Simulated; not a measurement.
Defect: Hf vacancy in hcp Hf, neutral cell. The step: one Hf atom jumps into the vacancy from a nearby Hf site; the atom moves 3.21 Å along (1.00, 0.00, 0.00) of the unit cell; the moving atom starts with neighbours 2 Hf at 3.12, 5 Hf at 3.14, Hf at 3.17, Hf at 3.21, Hf at 3.24, Hf at 3.26 Å and ends with 2 Hf at 3.12, 5 Hf at 3.14, Hf at 3.17, Hf at 3.21, Hf at 3.24, Hf at 3.27 Å. DFT values are from the program (plane-wave PAW, 420 eV unless said) in a cell of 36 host sites, spin-restricted, static, with no finite-size correction. The barrier is not converged on the 2×2×2 mesh, as the two PBE rows show, so the r2SCAN value is to be compared only with PBE on that same mesh and is no converged barrier. Forms of the defect that were not tried may lie lower. For the PBE band: the saddle point's order was not checked, and it lies on a symmetry element of the cell, where a band can be held.

| Level | Forward barrier (eV) | Cost of the band or of the saddle's single point |
|---|---|---|
| CHGNet universal potential (has no charge state), its own band | 0.58 | - |
| PBE, a 2×2×2 k-point mesh shifted by half a step along c, band relaxed | 0.70 | roughly 90 core-minutes |
| PBE, a 3×3×3 k-point mesh shifted by half a step along c, same geometries | 0.84 | around 16 core-minutes (rough) |
| r2SCAN at 500 eV, a 2×2×2 k-point mesh shifted by half a step along c, same geometries | (withheld) | very roughly 9 core-minutes |

Question: Some entries are withheld; supply them.

Answer: 
- r2SCAN at 500 eV, a 2×2×2 k-point mesh shifted by half a step along c, same geometries, Forward barrier (eV): 0.81

The program is a code for electronic structure.
